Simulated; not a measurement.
A structure of TiS2 on TaS2 (TaS2 trigonal-prismatic (1H); TiS2 octahedral (1T); with S of the lower layer towards S of the upper; layers strained to one cell) off equilibrium:

```
CELL_PARAMETERS angstrom
      3.31285     0.00000     0.00000
     -1.65642     2.86901     0.00000
      0.00000     0.00000    27.10000
ATOMIC_POSITIONS crystal
  S  0.66667 0.33333 0.33210
  Ta 0.33333 0.66667 0.39004
  S  0.66667 0.33333 0.44797
  S  0.33333 0.66667 0.56236
  Ti 0.00000 0.00000 0.61513
  S  0.66667 0.33333 0.66790
```

Method: PBE (plane waves to 420 eV, PAW). Spin–orbit coupling is left out; the runs are not spin-polarised. Its k-point mesh 15×15×1, Fermi–Dirac width 0.05 eV. A dipole correction is on.

What forces act on the atoms (eV/Å, in the order given)?


```tsv
atom	Fx	Fy	Fz
S1	0.000	0.000	-0.039
Ta2	0.000	0.000	0.007
S3	0.000	0.000	-0.053
S4	0.000	0.000	-0.324
Ti5	0.000	0.000	-0.032
S6	0.000	0.000	0.441
```
